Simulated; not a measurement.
Base system: VO$_{2}$ in the rutile structure (space group P4_2/mnm, No. 136; ferromagnetic).

```yaml
crystal:
  lattice:
    - [4.54138, 0.00000, 0.00000]
    - [0.00000, 4.54138, 0.00000]
    - [0.00000, 0.00000, 2.83180]
  atoms:
    - { symbol: V, position: [0.00000, 0.00000, 0.00000] }
    - { symbol: V, position: [0.50000, 0.50000, 0.50000] }
    - { symbol: O, position: [0.30034, 0.30034, 0.00000] }
    - { symbol: O, position: [0.80034, 0.19966, 0.50000] }
    - { symbol: O, position: [0.19966, 0.80034, 0.50000] }
    - { symbol: O, position: [0.69966, 0.69966, 0.00000] }
```

Computed with DFT with r2SCAN, PAW potentials and a 500 eV plane-wave cutoff, spin-orbit coupling left out, earlier PAW set.

For the base:

```
Property               Result
--------------  -------------
Magnetic state  ferromagnetic
```

Now apply this change: the moments start antiparallel in the pattern ↑↓↑↓ in a 12-atom cell (cell doubled with q = (0, 0, 1/2) in the reciprocal basis of the base), and the cell is relaxed again.

Starting cell:

```
VO2
1.0
   -4.54138     0.00000     0.00000
    0.00000    -4.54138     0.00000
    0.00000     0.00000     5.66361
V O
4 8
Cartesian
  0.00000   0.00000   0.00000
  0.00000   0.00000   2.83180
 -2.27069  -2.27069   1.41590
 -2.27069  -2.27069   4.24771
 -3.17744  -3.17744   0.00000
 -3.17744  -3.17744   2.83180
 -0.90675  -3.63463   1.41590
 -0.90675  -3.63463   4.24771
 -3.63463  -0.90675   1.41590
 -3.63463  -0.90675   4.24771
 -1.36394  -1.36394   0.00000
 -1.36394  -1.36394   2.83180
```

Signs of the starting moments, in the order of the atoms: + − + − 0 0 0 0 0 0 0 0.

**Question.** What happens to the energy relative to the base, magnetic state and gap character?

**Answer.** The energy goes up by 0.02 eV/atom (to 0.01 eV only: unlike meshes or grids); the magnetic state changes from ferromagnetic to antiferromagnetic (moments cancel); the gap character changes from metallic to indirect, A–Z (63 % along) → X (in this cell's own zone, which can be folded). The relaxation also distorts the rutile structure, from P4_2/mnm to P-42_1m, so the gap can't be put down to the magnetic order alone.

Both ordered states are models: real rutile VO2 is a paramagnetic metal without long-range magnetic order, and the low-temperature phase is monoclinic and non-magnetic, with paired V atoms. Other magnetic orders were not ruled out. Stability against distortions was not tested. No Hubbard U is applied, and correlation can decide whether such a compound is a metal. In the antiferromagnetic cell, both spin channels have the same gap. The zero or small gap of VO2 can change with the level of theory. Labels are those of the standard path for the cell's own space group.
